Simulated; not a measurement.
Consider MgB2 (space group P6/mmm, No. 191; a = 3.075 Å, c = 3.525 Å; relaxed with 0.1 eV smearing). Axes: x lies along a and z along c of the hexagonal cell.

Method: PBE (PAW; 420 eV plane waves; scalar-relativistic without spin-orbit coupling).

Modification: every lattice vector is shortened by 1.50 %; the atoms relax in the strained cell.

**Question.** Predict the stress tensor and what it implies for the stiffness.

**Answer.** Stress of the strained cell less that of the base (GPa, compression positive):
```
    8.5     0.0     0.0
    0.0     8.5     0.0
    0.0     0.0     5.5
```

Then B = −ΔP/(ΔV/V₀) with ΔV/V₀ = -0.0443 gives secant stiffness values (nonlinear terms included at this strain): B (at held cell shape, above the free-shape value) ≈ 169 GPa.

As a check, the harmonic strain energy −½ V₀ Δσ:ε is 10 meV/atom; the computed energy rise is 9.6 meV/atom.

Stability against distortions was not tested. The final runs are not spin-polarised.
